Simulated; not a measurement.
Base system: Nb in the bcc (W type) structure (space group Im-3m, No. 229; relaxed with 0.1 eV smearing).

```
CELL_PARAMETERS angstrom
     -1.65574     1.65574     1.65574
      1.65574    -1.65574     1.65574
      1.65574     1.65574    -1.65574
ATOMIC_POSITIONS crystal
  Nb 0.00000 0.00000 0.00000
```

Cartesian axes are those of the cell as printed.

All numbers come from DFT with PBE, PAW potentials and a 420 eV plane-wave cutoff, spin-orbit coupling left out.

Modification: a pure shear with ε_xy = ε_yx = 0.0143, atoms relaxed at fixed cell.

Task: What does the calculation give for the energy relative to the base after the change?

Result: The energy increases by 0.7 meV/atom.

Task: What does the calculation give for the stress after the change?

Result: The stress (xx, yy, zz, yz, xz, xy; compression positive) amounts to (0.0, 0.0, 0.1, 0.0, 0.0, -0.4) GPa.

The cells carry an imposed strain or load. No phonon test of stability was made. The final runs are not spin-polarised.
